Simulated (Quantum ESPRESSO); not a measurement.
Convergence test for ZnGa2O4 (Fd-3m, 14 atoms in the cell)

```xyz
14
Lattice="0.0000 4.1845 4.1845 4.1845 0.0000 4.1845 4.1845 4.1845 0.0000" Properties=species:S:1:pos:R:3 pbc="T T T"
Zn     4.1845     4.1845     4.1845
Zn     6.2768     6.2768     6.2768
Ga     3.1384     3.1384     1.0461
Ga     3.1384     1.0461     3.1384
Ga     1.0461     1.0461     1.0461
Ga     1.0461     3.1384     3.1384
O      5.1343     7.4193     5.1343
O      3.0421     3.0421     3.0421
O      7.4193     5.1343     5.1343
O      5.3270     5.3270     3.0421
O      5.1343     5.1343     7.4193
O      3.0421     5.3270     5.3270
O      7.4193     7.4193     7.4193
O      5.3270     3.0421     5.3270
```

Method of the run: PBE, GBRV 1.5 ultrasoft (PBE) pseudopotentials (plane waves; Quantum ESPRESSO).

The starting cell comes from a database of computed structures (which also holds hypothetical and non-ambient phases and stackings), without a prior relaxation at this level. Its lattice was rescaled by a random factor within 2.5 % of one. In the base run, with a pressure of about 6 GPa the cell is away from its equilibrium volume at this level. The shifted mesh does not hold Γ, so a gap read on it misses any band edge there.

Held fixed: occupations = fixed; potentials = {Zn: zn_pbe_v1.uspp.F.UPF, Ga: ga_pbe_v1.4.uspp.F.UPF, O: o_pbe_v1.2.uspp.F.UPF}; K_POINTS = automatic 3 3 3 1 1 1; nbnd = 86; conv_thr = 1e-10 Ry; mixing_beta = 0.3. Moved along with it: ecutrho.

ΔF is the free energy per atom less that of the last row (100 Ry).

```json
[
 {"ecutwfc": "20 Ry", "ΔF (meV/atom)": "8602.8", "pressure (GPa)": "-593.94", "largest force (eV/Å)": "0.095", "gap on the mesh (eV)": "3.034", "plane waves": "1499"},
 {"ecutwfc": "25 Ry", "ΔF (meV/atom)": "1499.3", "pressure (GPa)": "-133.05", "largest force (eV/Å)": "0.115", "gap on the mesh (eV)": "3.211", "plane waves": "2100"},
 {"ecutwfc": "30 Ry", "ΔF (meV/atom)": "229.5", "pressure (GPa)": "-20.29", "largest force (eV/Å)": "0.101", "gap on the mesh (eV)": "3.180", "plane waves": "2764"},
 {"ecutwfc": "35 Ry", "ΔF (meV/atom)": "53.1", "pressure (GPa)": "3.21", "largest force (eV/Å)": "0.117", "gap on the mesh (eV)": "3.173", "plane waves": "3486"},
 {"ecutwfc": "40 Ry", "ΔF (meV/atom)": "36.8", "pressure (GPa)": "5.52", "largest force (eV/Å)": "0.119", "gap on the mesh (eV)": "3.173", "plane waves": "4240"},
 {"ecutwfc": "45 Ry", "ΔF (meV/atom)": "[?]", "pressure (GPa)": "5.29", "largest force (eV/Å)": "0.118", "gap on the mesh (eV)": "3.174", "plane waves": "5084"},
 {"ecutwfc": "50 Ry", "ΔF (meV/atom)": "[?]", "pressure (GPa)": "5.50", "largest force (eV/Å)": "0.117", "gap on the mesh (eV)": "3.175", "plane waves": "5936"},
 {"ecutwfc": "57 Ry", "ΔF (meV/atom)": "15.8", "pressure (GPa)": "5.90", "largest force (eV/Å)": "0.116", "gap on the mesh (eV)": "3.176", "plane waves": "7204"},
 {"ecutwfc": "65 Ry", "ΔF (meV/atom)": "13.1", "pressure (GPa)": "5.78", "largest force (eV/Å)": "0.116", "gap on the mesh (eV)": "3.176", "plane waves": "8766"},
 {"ecutwfc": "75 Ry", "ΔF (meV/atom)": "7.4", "pressure (GPa)": "5.64", "largest force (eV/Å)": "0.115", "gap on the mesh (eV)": "3.176", "plane waves": "10880"},
 {"ecutwfc": "88 Ry", "ΔF (meV/atom)": "2.0", "pressure (GPa)": "5.85", "largest force (eV/Å)": "0.115", "gap on the mesh (eV)": "3.176", "plane waves": "13798"},
 {"ecutwfc": "100 Ry", "ΔF (meV/atom)": "0.00", "pressure (GPa)": "5.91", "largest force (eV/Å)": "0.115", "gap on the mesh (eV)": "3.177", "plane waves": "16722"}
]
```

Q: Fill in the missing entries.

A: 
- 45 Ry, ΔF (meV/atom): 28.2
- 50 Ry, ΔF (meV/atom): 20.4
